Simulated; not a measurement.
What uniaxial stress, 2 GPa compression along x does to Mg2Ge

The reference is Mg$_{2}$Ge in the anti-fluorite structure (space group Fm-3m, No. 225; a = 6.4212 Å). Axes: x, y, z lie along the cube axes.

The change: uniaxial stress, 2 GPa compression along x; all other stress components relax to zero.

Computed with an electronic-structure code, PBE, PAW, cutoff 420 eV, no spin-orbit coupling. Settings: 9×9×9 k-points, 0.05 eV Fermi–Dirac smearing.

The volume per atom drops by 0.28 Å³ (22.06 Å³ → 21.78 Å³) and the space group becomes I4/mmm (No. 139) (base: Fm-3m (No. 225)). The shortest interatomic distance drops by 0.0116 Å (2.780 Å → 2.769 Å) and the energy goes up by 2.7 meV/atom. The band gap becomes zero (base: 0.17 eV) and the strain response (xx, yy, zz) amounts to (−1.95, +0.34, +0.34) % (rough).

Final structure:

```yaml
crystal:
  lattice:
    - [0.00000, 3.22150, 3.22150]
    - [3.14800, 0.00000, 3.22150]
    - [3.14800, 3.22150, 0.00000]
  atoms:
    - { symbol: Ge, position: [0.00000, 0.00000, 0.00000] }
    - { symbol: Mg, position: [0.25000, 0.25000, 0.25000] }
    - { symbol: Mg, position: [0.75000, 0.75000, 0.75000] }
```

Without a gap, meshes like the base's 9×9×9 leave anisotropic stresses uncertain by several tenths of a GPa, and small strain energies with them. Beyond what the load breaks, stability against distortions was not tested. All final runs are without spin polarisation. Gaps under 0.05 eV, about the width of the smearing, are given as zero. The zero or small gap of Mg2Ge can change with the level of theory.
